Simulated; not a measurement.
GaN in the zinc blende type, held in plane at the (001) lattices named and relaxed along the normal at PBE; compressive side. Left out are strains over 5 %, unequal in-plane strains and gaps under 0.1 eV.

Levels used, each named beside its values: PBE (plane waves to 420 eV, PAW); HSE06 (plane waves to 420 eV, PAW). Geometries and values that name no level are of the first. No spin–orbit coupling; PBE gaps are too small against experiment. HSE06 ran on meshes of its own (6×6×4, 6×6×5); its edges and gaps are taken over the mesh and over extra points off it, mostly where PBE has its edges.

```tsv
in-plane lattice of	in-plane strain (%)	HSE06 gap (eV)
SiC	-3.710	2.89
AlN	-3.200	2.87
GaN -3 %	-3.000	2.87
AlN +1 %	-2.230	2.84
AlN +2 %	-1.260	2.80
GaN -1 %	-1.000	2.79
AlN +3 %	-0.2900	withheld
BP	0	2.75
```

Task: Fit y = a + b x to the rows shown by least squares, with x the second column and y the third, and predict the withheld row.

Result: The fit gives a = 2.752 and b = -0.0379, with a root-mean-square miss of 0.003 on the rows shown. At x = -0.2900 it predicts 2.76; the run gives 2.76, a miss of 0.00.
